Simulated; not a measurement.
# NiMoP: element substitutions

The parent structure is NiMoP (space group P-62m, No. 189; a = 5.794 Å, c = 3.708 Å; non-magnetic).

Each row replaces one element on all its sites; cell and atoms are relaxed.

All numbers come from plane-wave PAW DFT at the PBEsol level (unnamed code 420 eV), scalar-relativistic without spin-orbit coupling.

```csv
change,c/a ratio,density
base,0.640,8.58 g/cm³
P → S,0.645,8.59 g/cm³
Mo → As,0.609,6.56 g/cm³
Ni → B,0.519,6.81 g/cm³
```

Stability against distortions was not tested. As relaxed here, NiMoS, NiAsP and MoBP are hypothetical phases, not in the database extracts checked. Seeded moments were not kept for P → S, the base and Mo → As. The final runs are not spin-polarised. An odd electron count without spin: NiMoP. MoBP changed shape or symmetry markedly on relaxing and may have left the parent's structure type.
